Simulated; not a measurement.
By hand: reaction energy

Subject: the reaction energy. Reaction: TiO2 (rutile) + BaO (rock salt) → BaTiO3 (cubic perovskite). The sign is products less reactants.

BaTiO3 (cubic perovskite, Pm-3m), 5 atoms in the cell, held in the cubic symmetry, though at 0 K the stable phase is the rhombohedral ferroelectric one, which lies lower in energy; spin state with PBE: run without spin. Conventional cell: a = 4.0192 Å, b = 4.0192 Å, c = 4.0192 Å, α = 90.00°, β = 90.00°, γ = 90.00°.

TiO2 (rutile, P4₂/mnm), 6 atoms in the cell; spin state with PBE: run without spin. Conventional cell: a = 4.6436 Å, b = 4.6436 Å, c = 2.9637 Å, α = 90.00°, β = 90.00°, γ = 90.00°.

BaO (rock salt, Fm-3m), 2 atoms in the cell. Conventional cell: a = b = c = 5.5730 Å, α = β = γ = 90.00°.

Method: PAW, neutral cells at 0 K with nuclei at rest, on structures from PBE. The program runs with its PAW set soft_1. Other levels take these structures. The lattices are those relaxed with PBE, so at other levels the solids can be strained, which adds to the spread. A dispersion term (D3(BJ), or D4 for r2SCAN) was computed beside these levels and is taken off wherever the name lacks it. Space groups of crystals are read within 0.01 Å. The runs are scalar-relativistic, without spin-orbit coupling.

Total energies of the cells in eV, at zero smearing width. They compare only within one column; the weights balance every element.

| cell | atoms | weight | PBE | r2SCAN+D4 |
|---|---|---|---|---|
| BaTiO3 (cubic perovskite) | 5 | +2 | -10159.73664 | -10184.31290 |
| TiO2 (rutile) | 6 | −1 | -7277.31971 | -7293.03185 |
| BaO (rock salt) | 2 | −2 | -6519.70953 | -6536.22882 |

PBE: 2 × (-10159.73664) − (-7277.31971) − 2 × (-6519.70953) = -2.735 eV; dividing by 2 gives -1.37 eV.

r2SCAN+D4: 2 × (-10184.31290) − (-7293.03185) − 2 × (-6536.22882) = -3.136 eV; dividing by 2 gives -1.57 eV.

What follows from the PBE value: Per mole of the reaction as written, -1.367 eV × 96.485 = -131.9 kJ.
